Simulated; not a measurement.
A bare Ir wire along [100], 9 atoms a period, stretched and compressed along its axis from its relaxed period of 3.575 Å, atoms relaxed at each length.

These are PBE (plane waves to 420 eV, PAW) values and carry that method's errors. Mesh 1×1×16. No spin polarisation, so a magnetic state wasn't tested. It repeats along c; a and b span vacuum. An idealised model, cut from the bulk lattice. Symmetry and one short period hold its shape; lower forms weren't sought. Values not marked SOC lack spin–orbit coupling. Buckling under compression is shut out by symmetry and the short period. Energies are free energies at a Fermi–Dirac width of 0.05 eV, from the unstrained cell.

```csv
strain (%),energy (meV a period),axial force (nN)
-3.0,+60,-1.48
-1.5,___,___
0.0,0,0.00
+1.5,___,___
+3.0,+85,+2.62
+6.0,+357,+5.50
```

Question: Fill in the missing entries.

Answer: 
- +1.5, energy (meV a period): +20
- +1.5, axial force (nN): +1.20
- -1.5, energy (meV a period): +17
- -1.5, axial force (nN): -1.01
